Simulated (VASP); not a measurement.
# CsI: energy against volume

CsI (CsCl type, Pm-3m, 46.064 Å³/atom and stress up to 0.03 GPa in the relaxed cell, cube axes along x, y and z) under an equal strain ε along all three axes. PBEsol in VASP (plane waves, PAW), 480 eV, 8×8×8 Γ-centred mesh, Gaussian smearing 0.05 eV; ions are relaxed, or left where forces stay under 0.02 eV/Å, within the symmetry of each cell.

Here V stands for volume and E for E less E0.

| volume (Å³/atom) | E less E0 (meV/atom) | pressure (GPa) |
|---|---|---|
| 43.3550 | 6.77 | 0.87 |
| 44.0220 | 3.65 | 0.62 |
| 44.6958 | 1.52 | 0.38 |
| 45.3764 | 0.33 | 0.17 |
| 46.0639 | 0.00 | -0.03 |
| 46.7583 | 0.50 | -0.21 |
| 47.4597 | 1.77 | -0.38 |
| 48.1680 | 3.75 | -0.53 |
| 48.8834 | 6.40 | -0.67 |
| 50.3353 | ? | ? |

The 9 complete rows are fitted with the third-order Birch-Murnaghan form, a cubic in V^(-2/3), E against V. With u = V^(-2/3) - 0.0779, the rows have u = 0.0031290, 0.0023085, 0.0015003, 0.0007044, -0.0000797, -0.0008521, -0.0016131, -0.0023628, -0.0031016. Least squares gives E = -0.001 - 16.9·u + 678495·u² + 5931270·u³. Residuals (row less fit): -0.001, 0.001, -0.001, 0.004, -0.005, -0.002, 0.003, 0.001, -0.002; standard error 0.004 (degrees of freedom: 5). Its minimum lies at u = 0.0000125, so V0 = (0.0779125)^(-3/2) = 45.98. There d²E/du² = 1357000 and d³E/du³ = 3.559e7, so B0 = (4/9) × 45.98^(-7/3) × 1357000 × 0.160218 = 12.8 GPa (the last factor turns the table's units into GPa), and B0' = 4 + (2/3) × 0.0779125 × (3.559e7)/1357000 = 5.4. B0' rests on the cubic coefficient alone and has a standard error under 0.1 from these residuals.

**Question.** Predict the withheld E at V = 50.3353 from the fit, and compare with the calculation.

**Answer.** u = -0.0045469, so E = -0.001 - 16.9 × (-0.0045469) + 678495 × (-0.0045469)² + 5931270 × (-0.0045469)³ = 13.546 meV/atom. The calculation gives 13.56 meV/atom, 0.014 meV/atom above the prediction (0.1 % of the range of E in the table). The row lies outside the fitted rows, so this is an extrapolation. The scatter of the fitted rows lies at the last printed digit.

Spin-orbit coupling is left out, which can shift these values for the heavy elements here. Other structures, which can take over under pressure, weren't tried. The same form fitted to the pressure column gives B0' = 5.3; series where the two differ by over 0.4 aren't shown. Rows are the converged runs of the series near zero and its far end, less any whose ions stayed unrelaxed beside relaxed ones; series whose fitted rows scatter by over a few per cent of the range, as at a crossing or softening among them, aren't shown in this form.
